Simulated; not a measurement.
**A computed series for hypothetical P6_3mc GeSe: response to strain**

Base system: GeSe (space group P6_3mc, No. 186; a = 4.7103 Å, c = 5.6848 Å; a hypothetical phase, not in the database extracts checked).

Strains are applied to the cell and any free atomic positions relax.

All numbers come from PBEsol, PAW, 420 eV (no spin-orbit coupling), earlier PAW set.

Computed cases, in order: isotropic strain −5.48 %; the unstrained base; isotropic strain +0.38 %; isotropic strain +2.18 %; isotropic strain +3.50 %; isotropic strain +3.72 %; isotropic strain +5.03 %.

Q: Between which two neighbouring cases does the band gap open or close?

A: Between isotropic strain −5.48 % (zero) and the unstrained base (0.54 eV). The whole series: isotropic strain −5.48 %: zero; the unstrained base: 0.54 eV; isotropic strain +0.38 %: 0.60 eV; isotropic strain +2.18 %: 0.86 eV; isotropic strain +3.50 %: 0.96 eV; isotropic strain +3.72 %: 0.97 eV; isotropic strain +5.03 %: 1.03 eV.

At −5.48 % the atoms relaxed into flat layers holding both Ge and Se, which raises the space group to P6_3/mmc (No. 194), so the gapless case differs from the base in structure as well as in volume. The mesh was chosen for an insulator and is coarse for the gapless case. Whether these cells are dynamically stable was not tested. The final runs are not spin-polarised.
